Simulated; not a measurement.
Worked sum: formation energy of InAs (wurtzite, P6₃mc) from the elements

Subject: the formation energy of InAs (wurtzite, P6₃mc) from the elements. Reaction: As (R-3m) + In (I4/mmm) → InAs (wurtzite). The sign is products less reactants. The value is per atom of the solid.

InAs (wurtzite, P6₃mc), 4 atoms in the cell, strained: lattice held at the given values; this is a cell whose start was taken from, or built on, an entry of a structure database, and that this text hasn't matched to a measured one. Conventional cell: a = b = 4.3114 Å, c = 7.0888 Å, α = β = 90.00°, γ = 120.00°.

Setting: static, neutral cells (PAW) whose structures rest at the PBE+D3(BJ) level. The program runs with its default PAW set. Other levels take these structures. The lattices are those relaxed with PBE+D3(BJ) or held as stated, so at other levels the solids can be strained, which adds to the spread. The PAW files were made for PBE and serve at the other functionals too. Space groups of crystals are read within 0.01 Å. Spin-orbit coupling is left out.

Total energies of the cells in eV, at zero smearing width. They compare only within one column; the weights balance every element.

| cell | atoms | weight | PBE+D3(BJ) | PBEsol |
|---|---|---|---|---|
| InAs (wurtzite) | 4 | +1 | -20910.12236 | -20677.61918 |
| As (R-3m) | 2 | −1 | -9713.10870 | -9626.04733 |
| In (I4/mmm) | 1 | −2 | -5598.17602 | -5525.40622 |

PBE+D3(BJ): (-20910.12236) − (-9713.10870) − 2 × (-5598.17602) = -0.662 eV; dividing by 4 atoms gives -0.17 eV/atom.

PBEsol: (-20677.61918) − (-9626.04733) − 2 × (-5525.40622) = -0.759 eV; dividing by 4 atoms gives -0.19 eV/atom.

What follows from the PBE+D3(BJ) value: A formula unit of InAs has 2 atoms, so it forms with -0.1654 × 2 = -0.331 eV, or -31.9 kJ/mol at 96.485 kJ/mol per eV.
